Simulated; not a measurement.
**NaI: energy against volume**

NaI (rock salt, Fm-3m, 32.800 Å³/atom at rest, cube axes along x, y and z) under an equal strain ε along all three axes. PBEsol in a plane-wave DFT program (PAW, default set), 420 eV, 9×9×9 Γ-centred mesh, Fermi-Dirac smearing 0.05 eV; ions are relaxed within the symmetry of each cell.

Here V stands for volume and E for E less E0.

```
volume (Å³/atom)  E less E0 (meV/atom)  pressure (GPa)
----------------  --------------------  --------------
30.871                            6.90            1.21
31.346                            3.83            0.87
31.826                            1.69            0.56
32.311                            0.43            0.27
32.800                            0.00            0.01
33.295                            0.36           -0.24
33.794                            1.46           -0.47
34.299                            3.27           -0.68
34.808                            5.74           -0.87
35.842                               ?               ?
```

The 9 complete rows are fitted with the third-order Birch-Murnaghan form, a cubic in V^(-2/3), E against V. With u = V^(-2/3) - 0.0976, the rows have u = 0.0040170, 0.0029878, 0.0019738, 0.0009749, -0.0000073, -0.0009770, -0.0019305, -0.0028719, -0.0037976. Least squares gives E = 0.001 + 35.2·u + 412824·u² + 1479344·u³. Residuals (row less fit): 0.000, -0.001, 0.000, 0.001, -0.001, 0.001, -0.001, 0.000, 0.000; standard error 0.001 (degrees of freedom: 5). Its minimum lies at u = -0.0000426, so V0 = (0.0975574)^(-3/2) = 32.82. There d²E/du² = 825300 and d³E/du³ = 8876000, so B0 = (4/9) × 32.82^(-7/3) × 825300 × 0.160218 = 17.0 GPa (the last factor turns the table's units into GPa).

Question: Predict the withheld E at V = 35.842 from the fit, and compare with the calculation.

Answer: u = -0.0056104, so E = 0.001 + 35.2 × (-0.0056104) + 412824 × (-0.0056104)² + 1479344 × (-0.0056104)³ = 12.537 meV/atom. The calculation gives 12.52 meV/atom, 0.017 meV/atom below the prediction (0.1 % of the range of E in the table). The row lies outside the fitted rows, so this is an extrapolation. The fitted rows scatter only by rounding.

Other structures, which can take over under pressure, weren't tried. Rows are the converged runs of the series near zero and its far end; series whose fitted rows scatter by over a few per cent of the range, as at a crossing or softening among them, aren't shown in this form.
